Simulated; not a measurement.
```
CELL_PARAMETERS angstrom
      3.41619     0.00000     0.00000
      0.00000     4.83124     0.00000
      0.00000     0.00000    29.99162
ATOMIC_POSITIONS crystal
  Ca 0.00000 0.00000 0.99894
  O  0.00000 0.50000 0.00164
  Ca 0.50000 0.50000 0.05768
  O  0.50000 0.00000 0.05498
  Cd 0.00000 0.00000 0.11174
  O  0.00000 0.50000 0.11239
  Cd 0.50000 0.50000 0.16786
  O  0.50000 0.00000 0.16719
  Cd 0.00000 0.00000 0.22296
  O  0.00000 0.50000 0.22327
  Cd 0.50000 0.50000 0.27870
  O  0.50000 0.00000 0.27849
  Cd 0.00000 0.00000 0.33403
  O  0.00000 0.50000 0.33416
  Cd 0.50000 0.50000 0.38961
  O  0.50000 0.00000 0.38955
  Cd 0.00000 0.00000 0.44505
  O  0.00000 0.50000 0.44510
  Cd 0.50000 0.50000 0.50058
  O  0.50000 0.00000 0.50055
  Cd 0.00000 0.00000 0.55604
  O  0.00000 0.50000 0.55607
  Cd 0.50000 0.50000 0.61157
  O  0.50000 0.00000 0.61151
  Cd 0.00000 0.00000 0.66700
  O  0.00000 0.50000 0.66706
  Cd 0.50000 0.50000 0.72259
  O  0.50000 0.00000 0.72245
  Cd 0.00000 0.00000 0.77792
  O  0.00000 0.50000 0.77813
  Cd 0.50000 0.50000 0.83365
  O  0.50000 0.00000 0.83335
  Cd 0.00000 0.00000 0.88875
  O  0.00000 0.50000 0.88943
  Cd 0.50000 0.50000 0.94488
  O  0.50000 0.00000 0.94423
```

Method: PBE (plane waves to 420 eV, PAW). Spin–orbit coupling is left out; PBE gaps are too small against experiment. Its k-point mesh 9×7×1, Fermi–Dirac width 0.01 eV.

Q: This cell holds two materials in layers. Name them, and give its gap.

A: A (110) superlattice of 2 layers of CaO and 16 of CdO (both in the rock salt type), in-plane lattice that of CaO; the cell holds Ca2O18Cd16.
strain of bulk CdO held on this lattice, in plane and along the normal: +1.33 %, then -1.31 %
PBE gap of the superlattice over the mesh and listed points off it: closed, bands overlapping by 0.1 eV
